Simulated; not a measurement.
**The clean (110) surface of bcc Ta in a 2x1 cell**

Level of theory: PBE (plane waves to 420 eV, PAW).

Set-up: 8 atoms, 6.8 Å thick at the start (thin: gaps and levels are the slab's own); mesh 5x10x1; 0.1 eV smearing; dipole correction on; started from an already relaxed slab, so no atom moved; start symmetry kept, larger cells not searched; no spin, no spin-orbit, no U.

```json
{
 "work_function_of_the_top_face": "4.77 eV",
 "cost": "around 70 core-seconds (rough)"
}
```
